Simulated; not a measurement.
## How the band gap of LiGaO₂ (R-3m, No. 166, 4 atoms in the cell; start mp-8002; a measured phase of this formula has another space group) moves with the method

No measured value is used here.

```json
[
 {"level (code)": "LDA", "value (eV)": "4.35", "cell (Å³/atom)": "8.49"},
 {"level (code)": "PBE", "value (eV)": "3.77", "cell (Å³/atom)": "9.16"},
 {"level (code)": "PBE-D3(BJ)", "value (eV)": "3.99", "cell (Å³/atom)": "8.86"},
 {"level (code)": "PBE-D4", "value (eV)": "3.97", "cell (Å³/atom)": "8.88"},
 {"level (code)": "r²SCAN-D4", "value (eV)": "4.96", "cell (Å³/atom)": "8.70"},
 {"level (code)": "r²SCAN+rVV10", "value (eV)": "4.91", "cell (Å³/atom)": "8.71"},
 {"level (code)": "HSE06", "value (eV)": "5.97", "cell (Å³/atom)": "8.79"}
]
```

Computed values are for a static lattice. Spin–orbit coupling is included only where a level's name says +SOC; with heavier elements it mostly lowers gaps and can invert bands.  LDA, PBE, PBE-D3(BJ), PBE-D4, r²SCAN-D4, r²SCAN+rVV10, HSE06: the gap is read on the k mesh or supercell of the run alone and can be too large. LDA, PBE, PBE-D3(BJ), PBE-D4, r²SCAN-D4, r²SCAN+rVV10, HSE06: the relaxation could not lower the start's symmetry, so the cell can be a saddle point above a distorted one. Each level is taken at its own relaxed cell. K meshes differ between the levels. The program's density-functional and Hartree–Fock values are scalar-relativistic unless marked +SOC, with PAW data made under PBE.

A start named mp-… is a Materials Project structure, which need not be a measured phase.

The program is a quantum-chemistry and plane-wave code.
